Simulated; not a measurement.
Response to strain in TaN

Start from TaN in the rock salt structure (space group Fm-3m, No. 225; a = 4.416 Å; relaxed with 0.1 eV smearing). Axes: x, y, z lie along the cube axes.

Strains are applied to the cell and any free atomic positions relax; under biaxial strain the out-of-plane vector relaxes too; under stress the whole cell relaxes.

All numbers come from PBE, no SOC, earlier PAW set.

Notes on the quantities. pressure: mean of the normal stresses, compression positive; energy relative to the base: free energy F.

| variant | volume per atom | pressure | space group | energy relative to the base |
|---|---|---|---|---|
| base | 10.77 Å³ | 0.0 GPa | Fm-3m (No. 225) | 0 meV/atom |
| biaxial strain −0.66 %, plane normal [001], relaxed out of plane | 10.65 Å³ | 3.7 GPa | I4/mmm (No. 139) | ? |
| biaxial strain +1.20 %, plane normal [001], relaxed out of plane | 10.98 Å³ | -5.9 GPa | I4/mmm (No. 139) | +7.4 meV/atom |
| biaxial strain +0.89 %, plane normal [110], relaxed out of plane | 10.86 Å³ | -2.8 GPa | Immm (No. 71) | +2.6 meV/atom |
| biaxial strain +1.21 %, plane normal [110], relaxed out of plane | 10.90 Å³ | -3.8 GPa | Immm (No. 71) | ? |
| isotropic strain +3.78 % | 12.04 Å³ | -28.6 GPa | Fm-3m (No. 225) | +125 meV/atom |
| uniaxial strain ε_xx = −2.36 % | 10.51 Å³ | 8.8 GPa | I4/mmm (No. 139) | +15 meV/atom |
| uniaxial strain ε_xx = +2.20 % | 11.01 Å³ | ? | I4/mmm (No. 139) | +11 meV/atom |
| uniaxial stress, 1 GPa tension along z | 10.78 Å³ | – | I4/mmm (No. 139) | +0.1 meV/atom |
| uniaxial stress, 8 GPa tension along x | 10.86 Å³ | – | I4/mmm (No. 139) | +3.6 meV/atom |

### Question
Some entries are withheld; estimate them.

### Answer

- biaxial strain −0.66 %, plane normal [001], relaxed out of plane, energy relative to the base: +2.4 meV/atom
- biaxial strain +1.21 %, plane normal [110], relaxed out of plane, energy relative to the base: +4.7 meV/atom
- uniaxial strain ε_xx = +2.20 %, pressure: -6.5 GPa

A biaxial case was relaxed in a doubled cell and then solved in the primitive one. Beyond what the load breaks, stability against distortions was not tested. The final runs are not spin-polarised. This is not the structure that TaN has at room temperature and ambient pressure.
